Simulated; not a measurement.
**Band edges of Mg2Si (Fm-3m) under biaxial stress in the (001) plane**

Cell and atoms are relaxed with r2SCAN to each stress (compression positive); bands and masses by r2SCAN with spin-orbit coupling, rigid bands (plane waves, PAW). Strains are changes of length against the unloaded cell.

Mg₂Si is modelled in the cubic space group Fm-3m (No. 225), Pearson symbol cF12. Conventional cell: a = 6.3380 Å, b = 6.3380 Å, c = 6.3380 Å, α = 90.00°, β = 90.00°, γ = 90.00°. Mg on 8c has 4 Si at 2.744 Å (tetrahedral). Si on 4a is surrounded by 8 Mg at 2.744 Å (cubic). (Neighbours: up to the widest gap in distance over summed covalent radii, below 1.35, at either atom; cation-cation and far metal-metal contacts left out.)
(The calculation used a cell of 3 atoms; values per cell refer to that cell.)

```
stress (GPa)  strain [001] (%)  strain [100] (%)  gap (eV)  mₑ* [001]  mₑ* [100]  mₕ* [001]  mₕ* [100]
------------  ----------------  ----------------  --------  ---------  ---------  ---------  ---------
-1.00                    -0.26              0.72     0.397       0.41       0.26       0.40       0.42
0                            0                 0     0.438       0.29       0.29       0.42       0.42
1.00                      0.26             -0.68     0.394       0.24       0.31       0.44       0.40
2.00                      0.51             -1.34     0.353       0.23       0.32       0.45       0.37
```

[001] is the normal of the loaded plane; [010] strains as [100]. Masses are conductivity masses at 300 K in electron masses.

Question: From the two loads next to zero, find the biaxial modulus and the ratio of out-of-plane to in-plane strain.

Answer: Between -1.00 and 1.00 GPa the strain along [100] changes by -1.40 % and that along [001] by 0.52 %. The modulus is 2.00/0.0140 = 143 GPa and the ratio of the strains -0.37 (r2SCAN, atoms relaxed). For a cubic (001) plane the ratio is −2C₁₂/C₁₁ and the modulus C₁₁ + C₁₂ − 2C₁₂²/C₁₁, which gives C₁₁ ≈ 128 GPa and C₁₂ ≈ 24 GPa.

Question: How fast does the gap move on either side of zero load?

Answer: Under tension, (0.397 − 0.438) eV over -1.00 GPa = 41 meV/GPa, or about -5.7 eV per unit strain; under compression, (0.394 − 0.438) eV over 1.00 GPa = -44 meV/GPa, or about 6.5 eV per unit strain. The two slopes part by 85 meV/GPa; gaps are resolved to about 0.01 eV, which allows 20 meV/GPa, so they differ, even in sign: the gap has a turning point near zero load.

Masses are those of dilute carriers in rigid bands with one relaxation time, without polarons. Third decimals of gaps are kept for the arithmetic. Every relaxation keeps the starting phase (space group I4/mmm under this load), so a transition, a distortion that breaks the symmetry or fracture can't show.
